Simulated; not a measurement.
Levels about the gap of amorphous Zr37O74 (111 atoms in a cell of 1416 Å³, 5.35 g/cm³; zone centre alone, so wide bands show as single levels with stretches between that a denser mesh fills), at the geometry that PBE relaxed, where it gives 1.6 GPa on a denser mesh. The participation number counts the atoms over which a state spreads; weights are charges in smoothed Voronoi cells. The levels come from a single point, so bond lengths are those of that geometry. Method of the levels: PBE, scalar-relativistic without spin-orbit coupling. Sampling: the zone centre alone; Fermi-Dirac width 0.02 eV; no spin polarisation. At PBE the levels at the filled edge of the gap are localised (band-tail or defect states).

It comes from a first-principles melt-quench run, relaxed afterwards. The hot cell started wider than the set density and was brought back towards it in steps. It is a model cell: composition and starting density were chosen by hand, and all elements were melted together. No dispersion term was used. Its density started from a set value of 5.35 and ended at 5.35 g/cm³. The quench (nominally 270 K/ps over its main leg) was far faster than any real one, so the model tends to hold more defects than a real film. Values belong to this one cell and scatter from quench to quench. The volume was held where the preparation left it, at a PBE pressure of 1.6 GPa. Stress components on the final sampling reach 2.2 GPa.

| E - E(highest filled), eV | filling | participation number | largest on | weight O | weight Zr |
|---|---|---|---|---|---|
| -0.38 | filled | 13.9 | O, 3 neighbours | 0.94 | 0.06 |
| -0.35 | filled | 26.2 | O, 3 neighbours | 0.94 | 0.06 |
| -0.27 | filled | 19.6 | O, 3 neighbours | 0.94 | 0.06 |
| -0.22 | filled | 16.8 | O, 3 neighbours | 0.94 | 0.06 |
| -0.19 | filled | 23.1 | O, 3 neighbours | 0.94 | 0.06 |
| -0.03 | filled | 9.6 | O, 3 neighbours | 0.95 | 0.05 |
| 0.00 | filled | 9.8 | O, 3 neighbours | 0.95 | 0.05 |
| 3.22 | empty | 17.7 | Zr, 6 neighbours | 0.35 | 0.65 |
| 3.24 | empty | 10.5 | Zr, 6 neighbours | 0.36 | 0.64 |
| 3.31 | empty | 24.7 | Zr, 6 neighbours | 0.36 | 0.64 |
| 3.42 | empty | 36.5 | Zr, 7 neighbours | 0.37 | 0.63 |
| 3.53 | empty | 43.3 | Zr, 7 neighbours | 0.35 | 0.65 |
| 3.59 | empty | 43.2 | Zr, 7 neighbours | 0.35 | 0.65 |
| 3.63 | empty | 33.9 | Zr, 7 neighbours | 0.33 | 0.67 |

Most localised among these is the filled level at -0.03 eV, on a O atom, which has 3 neighbours (Zr 2.10 Å, Zr 2.14 Å, Zr 2.22 Å).
